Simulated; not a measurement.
zinc blende HgTe, (001) cell, strained to CdTe (held in plane at the lattice of CdTe): strain -0.49 and -0.49 % in plane, +0.62 % along the normal after relaxing.

```xyz
4
Lattice="4.6798 0.0000 0.0000 0.0000 4.6798 0.0000 0.0000 0.0000 6.6925" Properties=species:S:1:pos:R:3 pbc="T T T"
Hg     0.0000     0.0000     0.0000
Te     2.3399     0.0000     1.6731
Hg     2.3399     2.3399     3.3463
Te     0.0000     2.3399     5.0194
```

Levels used, each named beside its values: PBE (plane waves to 420 eV, PAW); r2SCAN (plane waves to 500 eV, PAW); PBE with spin-orbit coupling (plane waves to 420 eV, PAW); HSE06 (plane waves to 420 eV, PAW); HSE06 with spin-orbit coupling (plane waves to 420 eV, PAW). Geometries and values that name no level are of the first. Values not marked SOC have no spin–orbit coupling. Its k-point mesh 7×7×5, Fermi–Dirac width 0.01 eV. HSE06 ran on meshes of its own (4×4×3); its edges and gaps are taken over the mesh and over extra points off it, mostly where PBE has its edges.

All levels ran on one geometry.

```
level       mesh    gap (eV)  valence edge over the mean potential (eV)  conduction edge (eV)
---------  -----  ----------  -----------------------------------------  --------------------
PBE        7×7×5  under 0.05                                          –                     –
r2SCAN     7×7×5  under 0.05                                          –                     –
HSE06      4×4×3         [?]                                          –                     –
PBE+SOC    7×7×5  under 0.05                                          –                     –
HSE06+SOC  4×4×3         [?]                                          –                     –
```

### Question
What belongs in the gaps?

### Answer

- HSE06, gap (eV): under 0.05
- HSE06+SOC, gap (eV): under 0.05
